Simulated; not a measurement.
Start of a relaxation of PbI2 on PbI2 on PbI2 on PbI2 (PbI2 octahedral (1T); facing I atop I, which symmetry holds and which is mostly a maximum against sliding):

```
CELL_PARAMETERS angstrom
      4.55003     0.00000     0.00000
     -2.27502     3.94044     0.00000
      0.00000     0.00000    42.26000
ATOMIC_POSITIONS crystal
  I  0.66667 0.33333 0.21297
  Pb 0.00000 0.00000 0.25722
  I  0.33333 0.66667 0.30147
  I  0.33333 0.66667 0.37482
  Pb 0.00000 0.00000 0.41907
  I  0.66667 0.33333 0.46332
  I  0.66667 0.33333 0.53668
  Pb 0.00000 0.00000 0.58093
  I  0.33333 0.66667 0.62518
  I  0.33333 0.66667 0.69853
  Pb 0.00000 0.00000 0.74278
  I  0.66667 0.33333 0.78703
```

Method: PBE+D3(BJ) (plane waves to 420 eV, PAW). Spin–orbit coupling is left out. Its k-point mesh 9×9×1, Fermi–Dirac width 0.01 eV. A dipole correction is on.

Held fixed: the whole cell; free forces relaxed under 0.012 eV/Å.

What does it relax into, and how much energy is released?

The energy falls by 1.463 eV, and the end has space group P-6m2, which the start had and the run cannot lower; the largest move of an atom within the cell is 1.580 Å (I1).

```
CELL_PARAMETERS angstrom
      4.55003     0.00000     0.00000
     -2.27502     3.94044     0.00000
      0.00000     0.00000    42.26000
ATOMIC_POSITIONS crystal
  I  0.66667 0.33333 0.17559
  Pb 0.00000 0.00000 0.22064
  I  0.33333 0.66667 0.26566
  I  0.33333 0.66667 0.36195
  Pb 0.00000 0.00000 0.40693
  I  0.66667 0.33333 0.45190
  I  0.66667 0.33333 0.54810
  Pb 0.00000 0.00000 0.59307
  I  0.33333 0.66667 0.63805
  I  0.33333 0.66667 0.73434
  Pb 0.00000 0.00000 0.77936
  I  0.66667 0.33333 0.82441
```
